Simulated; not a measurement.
Start of a relaxation of (Sr,Ca)SnO3 alloy cell CaSn2SrO6 (perovskite start), prepared with a machine-learned potential:

```
CELL_PARAMETERS angstrom
      4.05225     4.05966    -0.00007
     -4.07348     4.08094     0.01939
     -0.01925     0.01876     8.07236
ATOMIC_POSITIONS crystal
  Ca 0.01454 0.95698 0.00001
  Ca 0.98747 0.03873 0.49862
  Sr 0.49464 0.46447 0.99917
  Sr 0.50787 0.53055 0.49927
  Sn 0.50093 0.99757 0.24920
  Sn 0.50098 0.99747 0.74921
  Sn 0.00091 0.49754 0.24914
  Sn 0.00116 0.49754 0.74914
  O  0.60237 0.01291 0.99927
  O  0.39934 0.98243 0.49917
  O  0.92047 0.54385 0.99909
  O  0.08142 0.45152 0.49915
  O  0.28740 0.71307 0.20485
  O  0.28932 0.71049 0.79154
  O  0.71435 0.28207 0.29345
  O  0.71375 0.28352 0.70657
  O  0.20906 0.20743 0.19557
  O  0.20874 0.20565 0.80356
  O  0.79301 0.78796 0.30243
  O  0.79312 0.78884 0.69518
```

Computed with PBE (plane waves to 420 eV, PAW). No spin–orbit coupling. Its k-point mesh 4×4×3, Fermi–Dirac width 0.01 eV.

Held fixed: nothing of the cell; free forces relaxed under 0.03 eV/Å.

**Question.** What does it relax into, and how much energy is released?

**Answer.** The energy falls by 0.036 eV, and the end has space group P2_1/m.

```
CELL_PARAMETERS angstrom
      4.01535     4.01792     0.00006
     -4.08759     4.09007     0.00017
     -0.00008    -0.00013     8.09603
ATOMIC_POSITIONS crystal
  Ca 0.01235 0.95183 0.99919
  Ca 0.98974 0.04323 0.49918
  Sr 0.49249 0.45514 0.99918
  Sr 0.50959 0.53991 0.49918
  Sn 0.50104 0.99753 0.24918
  Sn 0.50104 0.99753 0.74918
  Sn 0.00104 0.49753 0.24918
  Sn 0.00104 0.49753 0.74918
  O  0.60079 0.01330 0.99918
  O  0.40130 0.98176 0.49918
  O  0.92113 0.54370 0.99918
  O  0.08096 0.45136 0.49918
  O  0.29583 0.70521 0.20767
  O  0.29585 0.70519 0.79067
  O  0.70625 0.28985 0.29068
  O  0.70624 0.28986 0.70768
  O  0.20180 0.20015 0.19602
  O  0.20179 0.20013 0.80234
  O  0.80029 0.79492 0.30234
  O  0.80029 0.79492 0.69602
```
